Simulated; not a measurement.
Consider a periodic stack without vacuum, rock-salt TiN (1 1 1) on spinel Ge3N4 (1 1 1) (film strained to the substrate, started from cuts of the bulks and a machine-learned relaxation): substrate slab Ge18N24, film N16Ti16, surface cells [[0, -1], [1, -1]] and [[0, -2], [2, -2]], film strained by -2.1 and -2.1 %, outermost planes N/Ge and N/Ti as cut, which need not be the usual terminations and can put a slab off its formula. Its start:

```
Ti8Ge9N20
1.0
    5.87867     0.00000     0.07101
    2.93934     5.09108     0.10173
   -0.16694     0.34715    26.15156
Ge N Ti
18 40 16
Direct
  0.27979   0.40405   0.16332
  0.61698   0.24662   0.07258
  0.10425   0.24484   0.07266
  0.10517   0.75719   0.07253
  0.94746   0.06705   0.18840
  0.61200   0.74103   0.14046
  0.62191   0.70943   0.34787
  0.95021   0.55739   0.25579
  0.45042   0.55740   0.25581
  0.45049   0.05699   0.25581
  0.28974   0.37251   0.36948
  0.95373   0.04685   0.32612
  0.97455   0.99824   0.53598
  0.30063   0.85730   0.44068
  0.79075   0.85732   0.44077
  0.79102   0.36637   0.44124
  0.74798   0.51034   0.59820
  0.29983   0.34714   0.50507
  0.43401   0.09825   0.11455
  0.94418   0.07709   0.11424
  0.96465   0.56729   0.11460
  0.78820   0.93895   0.02486
  0.43460   0.56837   0.11457
  0.25852   0.94101   0.02428
  0.27948   0.43118   0.02552
  0.78947   0.40913   0.02443
  0.77587   0.40404   0.29950
  0.28560   0.38471   0.29617
  0.30572   0.87430   0.29960
  0.12634   0.24176   0.21021
  0.77573   0.87428   0.29962
  0.59265   0.24174   0.21023
  0.61518   0.73010   0.21362
  0.12623   0.70820   0.21026
  0.11889   0.70924   0.48547
  0.62900   0.68889   0.47730
  0.65645   0.17208   0.48556
  0.46625   0.54346   0.39351
  0.11856   0.17211   0.48560
  0.94114   0.54345   0.39353
  0.95836   0.03393   0.40000
  0.46596   0.01892   0.39358
  0.59854   0.81016   0.64446
  0.09387   0.81944   0.64837
  0.59963   0.32862   0.64382
  0.07868   0.32875   0.64375
  0.26793   0.46716   0.73663
  0.76565   0.47169   0.73827
  0.26712   0.97615   0.73655
  0.75975   0.97609   0.73654
  0.93772   0.12322   0.83233
  0.43772   0.12306   0.83249
  0.93654   0.62602   0.83199
  0.43582   0.62588   0.83198
  0.60873   0.77710   0.92909
  0.11172   0.77067   0.92835
  0.60221   0.28077   0.92816
  0.11054   0.28013   0.92820
  0.93254   0.65034   0.68610
  0.42228   0.65053   0.68619
  0.93161   0.14209   0.68542
  0.42669   0.15161   0.67899
  0.60092   0.29808   0.78329
  0.10186   0.29814   0.78332
  0.60059   0.79968   0.78296
  0.10094   0.79897   0.78293
  0.27339   0.94987   0.87969
  0.77284   0.95030   0.87968
  0.27260   0.45087   0.87966
  0.77208   0.45161   0.87939
  0.93686   0.60534   0.97645
  0.44817   0.60757   0.97691
  0.94318   0.10382   0.97266
  0.44580   0.09678   0.97640
```

The start was prepared with a machine-learned potential, and the result is one local minimum, with the in-plane cell held and forces under 0.04 eV/Å; the film can end far from its bulk form.

The numbers are results of PBE (plane waves to 420 eV, PAW), not measurements. No spin–orbit coupling; the runs are not spin-polarised; PBE gaps are too small against experiment. Its k-point mesh 5×5×1, Fermi–Dirac width 0.05 eV.

Task: Predict the relaxed interface.

Result: 
- interface area = 29.9 Å²
- period = 26.21 Å
- gaps between the outermost planes at the two interfaces = 1.12 and 1.22 Å
- Ge–Ti contacts across the interfaces within 1.22 times the sum of covalent radii = 12, mean 3.02 Å
- N–Ti contacts across the interfaces within 1.22 times the sum of covalent radii = 12, mean 2.13 Å
- Ge–N contacts across the interfaces within 1.22 times the sum of covalent radii = 3, mean 1.97 Å
